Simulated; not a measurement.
A computed series for hypothetical diamond V: pressure series

The parent structure is V in the diamond structure (space group Fd-3m, No. 227; a = 5.4674 Å; ferromagnetic; a hypothetical phase, not in the database extracts checked).

Cell and atoms are relaxed at each pressure.

Levels (PAW): PBE (420 eV, scalar-relativistic without spin-orbit coupling); PBEsol (420 eV, no SOC).

The base cell above is that of PBE; each level relaxes its own structures.

| case | volume per atom, PBE | volume per atom, PBEsol |
|---|---|---|
| pressure −2 GPa | 21.16 Å³ | (withheld) |
| pressure −1 GPa | 20.78 Å³ | (withheld) |
| pressure 0.3 GPa | 20.33 Å³ | 19.18 Å³ |
| pressure 0.7 GPa | 20.19 Å³ | 19.07 Å³ |
| pressure 1.5 GPa | 19.94 Å³ | 18.83 Å³ |
| pressure 3 GPa | 19.50 Å³ | (withheld) |
| pressure 5 GPa | 18.97 Å³ | 17.86 Å³ |

**Question.** Complete the table.

**Answer.** 
- pressure −2 GPa, volume per atom, PBEsol: 19.93 Å³
- pressure −1 GPa, volume per atom, PBEsol: 19.59 Å³
- pressure 3 GPa, volume per atom, PBEsol: 18.42 Å³

PBE lies above PBEsol in every row, by 1.08 Å³ to 1.24 Å³. They put the cases in the same order.

The magnetic state is the one reached from the starting moments; the real material's order can differ, and small cells can't hold many antiferromagnetic ones. Load acts through the strain it causes; cell and atoms are relaxed under it. No phonon test of stability was made. No other phases were tried under pressure.
